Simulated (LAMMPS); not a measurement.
Size series of Si (diamond structure), shape sphere, cut from the crystal and heated in steps. The heating is very fast (trillions of kelvin per second), so the temperatures can lie above those of slow heating. The smallest particle has already lost nearly all its diamond order at the first step, well before its atoms become mobile.

Method: classical MD, pair style meam/spline, file Si_2.meam.spline (LAMMPS).

| atoms | melting temperature | energy above bulk | surface mobile from |
|---|---|---|---|
| 87 | - | 0.759 eV/atom | … |
| 175 | about 1390 K (steps of 51 K) | 0.558 eV/atom | 1265 K |
| 705 | about 1700 K (steps of 51 K) | 0.362 eV/atom | … |

**Question.** Complete the blanks.

**Answer.** 
- 87, surface mobile from: 1164 K
- 705, surface mobile from: 1569 K

Caution (1 of the 3 rows): the potential energy dips on heating as the particle rearranges, so no melting point is read from it.
